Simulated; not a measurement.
P₂O₅ (Fdd2, No. 43): band gap by level of theory

No measured value is used here.

```
level (code)           value (eV)  cell (Å³/atom)
---------------------  ----------  --------------
LDA                 5.72           12.08
PBEsol              5.46           13.03
r²SCAN              6.42           12.66
r²SCAN-D4           6.46           12.34
r²SCAN+rVV10        6.41           12.27
HSE06               7.63           12.66
```

Computed values are for a static lattice.  LDA, PBEsol, r²SCAN, r²SCAN-D4, r²SCAN+rVV10, HSE06: the gap is read on the k mesh or supercell of the run alone and can be too large. Values are at the level's own equilibrium cell; HSE06 at the r²SCAN cell. K meshes differ between the levels. The program's density-functional and Hartree–Fock values are scalar-relativistic unless marked +SOC, with PAW data made under PBE.

The program is a quantum-chemistry and plane-wave code.
